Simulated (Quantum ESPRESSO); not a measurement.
## Quantum ESPRESSO run on H2Pb3O4 (P-42_1c, 36 atoms in the cell): self-consistent single point

Level of theory: PBEsol, GBRV 1.5 ultrasoft (PBESOL) pseudopotentials (plane waves; Quantum ESPRESSO).

The input file:

```fortran
&control
    calculation = 'scf',
    prefix = 'pwscf',
    outdir = './out',
    pseudo_dir = './',
    tprnfor = .true.,
    tstress = .true.,
/
&system
    ibrav = 6,
    celldm(1) = 15.570313366,
    celldm(3) = 1.14385890814,
    nat = 36,
    ntyp = 3,
    ecutwfc = 40,
    ecutrho = 200,
    occupations = 'smearing',
    smearing = 'gaussian',
    degauss = 0.00147,
/
&electrons
    conv_thr = 1.0e-11,
    mixing_beta = 0.3,
/
ATOMIC_SPECIES
H      1.0080  h_pbesol_v1.4.uspp.F.UPF
Pb   207.2000  pb_pbesol_v1.uspp.F.UPF
O     15.9990  o_pbesol_v1.2.uspp.F.UPF
ATOMIC_POSITIONS crystal
H     0.663580000    0.825050000    0.741980000
H     0.825050000    0.336420000    0.258020000
H     0.336420000    0.174950000    0.741980000
H     0.174950000    0.663580000    0.258020000
H     0.163580000    0.674950000    0.758020000
H     0.325050000    0.163580000    0.241980000
H     0.836420000    0.325050000    0.758020000
H     0.674950000    0.836420000    0.241980000
Pb    0.500000000    0.500000000    0.780090000
Pb    0.500000000    0.500000000    0.219910000
Pb    0.000000000    0.000000000    0.719910000
Pb    0.000000000    0.000000000    0.280090000
Pb    0.800530000    0.623530000    0.502100000
Pb    0.623530000    0.199470000    0.497900000
Pb    0.199470000    0.376470000    0.502100000
Pb    0.376470000    0.800530000    0.497900000
Pb    0.300530000    0.876470000    0.997900000
Pb    0.123530000    0.300530000    0.002100000
Pb    0.699470000    0.123530000    0.997900000
Pb    0.876470000    0.699470000    0.002100000
O     0.807360000    0.918040000    0.873370000
O     0.918040000    0.192640000    0.126630000
O     0.192640000    0.081960000    0.873370000
O     0.081960000    0.807360000    0.126630000
O     0.307360000    0.581960000    0.626630000
O     0.418040000    0.307360000    0.373370000
O     0.692640000    0.418040000    0.626630000
O     0.581960000    0.692640000    0.373370000
O     0.252930000    0.109110000    0.171400000
O     0.109110000    0.747070000    0.828600000
O     0.747070000    0.890890000    0.171400000
O     0.890890000    0.252930000    0.828600000
O     0.752930000    0.390890000    0.328600000
O     0.609110000    0.752930000    0.671400000
O     0.247070000    0.609110000    0.328600000
O     0.390890000    0.247070000    0.671400000
K_POINTS automatic
2 2 2  1 1 1
```

Log, with long lists cut:

```
     G-vector sticks info
     --------------------
     sticks:   dense  smooth     PW     G-vecs:    dense   smooth      PW
     Sum        3861    3093    805               206181   147667   19937

     bravais-lattice index     =            6
     lattice parameter (alat)  =      15.5703  a.u.
     unit-cell volume          =    4317.8198 (a.u.)^3
     number of atoms/cell      =           36
     number of atomic types    =            3
     number of electrons       =       272.00
     number of Kohn-Sham states=          163
     kinetic-energy cutoff     =      40.0000  Ry
     charge density cutoff     =     200.0000  Ry
     scf convergence threshold =      1.0E-11
     mixing beta               =       0.3000
     number of iterations used =            8  plain     mixing
     Exchange-correlation= SLA  PW   PSX  PSC
                           (   1   4  10   8   0   0   0)

     crystal axes: (cart. coord. in units of alat)
               a(1) = (   1.000000   0.000000   0.000000 )
               a(2) = (   0.000000   1.000000   0.000000 )
               a(3) = (   0.000000   0.000000   1.143859 )

     reciprocal axes: (cart. coord. in units 2 pi/alat)
               b(1) = (  1.000000  0.000000  0.000000 )
               b(2) = (  0.000000  1.000000  0.000000 )
               b(3) = (  0.000000  0.000000  0.874234 )

     ./h_pbesol_v1.4.uspp.F.UPF
     Pseudo is Ultrasoft, Zval =  1.0
     Using radial grid of  615 points,  2 beta functions with:
     Q(r) pseudized with  8 coefficients,  rinner =    0.700

     ./pb_pbesol_v1.uspp.F.UPF
     Pseudo is Ultrasoft + core correction, Zval = 14.0
     Using radial grid of  899 points,  6 beta functions with:
     Q(r) pseudized with  6 coefficients,  rinner =    1.000   1.000   1.000
                                                       1.000   1.000

     ./o_pbesol_v1.2.uspp.F.UPF
     Pseudo is Ultrasoft + core correction, Zval =  6.0
     Using radial grid of  737 points,  5 beta functions with:
     Q(r) pseudized with  8 coefficients,  rinner =    0.900   0.900   0.900
                                                       0.900   0.900

     atomic species   valence    mass     pseudopotential
     H                 1.00     1.00800     H ( 1.00)
     Pb               14.00   207.20000     Pb( 1.00)
     O                 6.00    15.99900     O ( 1.00)

      8 Sym. Ops. (no inversion) found ( 4 have fractional translation)

   Cartesian axes

     site n.     atom                  positions (alat units)
         1        H      tau(   1) = (   0.6635800   0.8250500   0.8487204  )
         2        H      tau(   2) = (   0.8250500   0.3364200   0.2951385  )
         3        H      tau(   3) = (   0.3364200   0.1749500   0.8487204  )
         4        H      tau(   4) = (   0.1749500   0.6635800   0.2951385  )
         5        H      tau(   5) = (   0.1635800   0.6749500   0.8670679  )
         6        H      tau(   6) = (   0.3250500   0.1635800   0.2767910  )
   [... 25 lines left out ...]
        32        O      tau(  32) = (   0.8908900   0.2529300   0.9478015  )
        33        O      tau(  33) = (   0.7529300   0.3908900   0.3758720  )
        34        O      tau(  34) = (   0.6091100   0.7529300   0.7679869  )
        35        O      tau(  35) = (   0.2470700   0.6091100   0.3758720  )
        36        O      tau(  36) = (   0.3908900   0.2470700   0.7679869  )

     number of k points=     1  Gaussian smearing, width (Ry)=  0.0015
                       cart. coord. in units 2pi/alat
        k(    1) = (   0.2500000   0.2500000   0.2185584), wk =   2.0000000

     Dense  grid:   206181 G-vectors     FFT dimensions: (  72,  72,  90)

     Smooth grid:   147667 G-vectors     FFT dimensions: (  64,  64,  72)

     Initial potential from superposition of free atoms

     starting charge     271.9746, renormalised to     272.0000

     negative rho (up, down):  1.892E-01 0.000E+00

     Self-consistent Calculation

     iteration #  1     ecut=    40.00 Ry     beta= 0.30
     Davidson diagonalization with overlap
     ethr =  1.00E-02,  avg # of iterations =  2.0

     negative rho (up, down):  1.821E-01 0.000E+00

     total energy              =   -2490.14279529 Ry
     estimated scf accuracy    <       9.76255990 Ry

     iteration #  2     ecut=    40.00 Ry     beta= 0.30
     Davidson diagonalization with overlap
     ethr =  3.59E-03,  avg # of iterations =  2.0

     negative rho (up, down):  1.832E-01 0.000E+00

     total energy              =   -2492.02962962 Ry
     estimated scf accuracy    <       0.52235254 Ry

     iteration #  3     ecut=    40.00 Ry     beta= 0.30
     Davidson diagonalization with overlap
     ethr =  1.92E-04,  avg # of iterations =  2.0

     negative rho (up, down):  1.836E-01 0.000E+00

     total energy              =   -2492.05064094 Ry
     estimated scf accuracy    <       0.14764936 Ry

   [... 14 blocks of this kind left out ...]

     iteration # 18     ecut=    40.00 Ry     beta= 0.30
     Davidson diagonalization with overlap
     ethr =  1.00E-13,  avg # of iterations =  1.0

     negative rho (up, down):  1.859E-01 0.000E+00

     total energy              =   -2492.05161291 Ry
     estimated scf accuracy    <          1.4E-11 Ry

     iteration # 19     ecut=    40.00 Ry     beta= 0.30
     Davidson diagonalization with overlap
     ethr =  1.00E-13,  avg # of iterations =  1.0

     negative rho (up, down):  1.859E-01 0.000E+00

     End of self-consistent calculation

          k = 0.2500 0.2500 0.2186 ( 18448 PWs)   bands (ev):

   -12.6510 -12.5887 -12.5353 -12.5271 -12.5045 -12.4840 -12.4787 -12.4715
   -11.9498 -11.9402 -11.9399 -11.9204 -11.9006 -11.8971 -11.8181 -11.7714
   -10.0277 -10.0234 -10.0217 -10.0178 -10.0170 -10.0140 -10.0067 -10.0061
   [... 18 lines left out ...]

     the Fermi energy is     5.9267 ev

!    total energy              =   -2492.05161292 Ry
     estimated scf accuracy    <          4.4E-13 Ry
     smearing contrib. (-TS)   =      -0.00000000 Ry
     internal energy E=F+TS    =   -2492.05161292 Ry

     The total energy is F=E-TS. E is the sum of the following terms:
     one-electron contribution =    -973.67909178 Ry
     hartree contribution      =     658.82658695 Ry
     xc contribution           =    -877.01137609 Ry
     ewald contribution        =   -1300.18773199 Ry

     convergence has been achieved in  19 iterations

     negative rho (up, down):  1.859E-01 0.000E+00

     Forces acting on atoms (cartesian axes, Ry/au):

     atom    1 type  1   force =     0.00786761    0.00761931    0.00944939
     atom    2 type  1   force =     0.00761931   -0.00786761   -0.00944939
     atom    3 type  1   force =    -0.00786761   -0.00761931    0.00944939
     atom    4 type  1   force =    -0.00761931    0.00786761   -0.00944939
     atom    5 type  1   force =     0.00786761   -0.00761931   -0.00944939
     atom    6 type  1   force =     0.00761931    0.00786761    0.00944939
   [... 25 lines left out ...]
     atom   32 type  3   force =     0.00661435   -0.01449945    0.01217600
     atom   33 type  3   force =    -0.01449945    0.00661435    0.01217600
     atom   34 type  3   force =    -0.00661435   -0.01449945   -0.01217600
     atom   35 type  3   force =     0.01449945   -0.00661435    0.01217600
     atom   36 type  3   force =     0.00661435    0.01449945   -0.01217600

     Total force =     0.121703     Total SCF correction =     0.000003

     negative rho (up, down):  1.859E-01 0.000E+00
          total   stress  (Ry/bohr**3)                   (kbar)     P=      -30.71
  -0.00020970   0.00000000   0.00000000          -30.85        0.00        0.00
   0.00000000  -0.00020970   0.00000000            0.00      -30.85        0.00
   0.00000000   0.00000000  -0.00020695            0.00        0.00      -30.44

   JOB DONE.
```

The run converged in 19 iterations.

The starting cell comes from a database of computed structures (which also holds hypothetical and non-ambient phases and stackings), without a prior relaxation at this level. Its lattice was rescaled by a random factor within 2.5 % of one. With a pressure of about -3 GPa the cell is away from its equilibrium volume at this level.

Cost on one core of a shared machine: roughly 6 min.
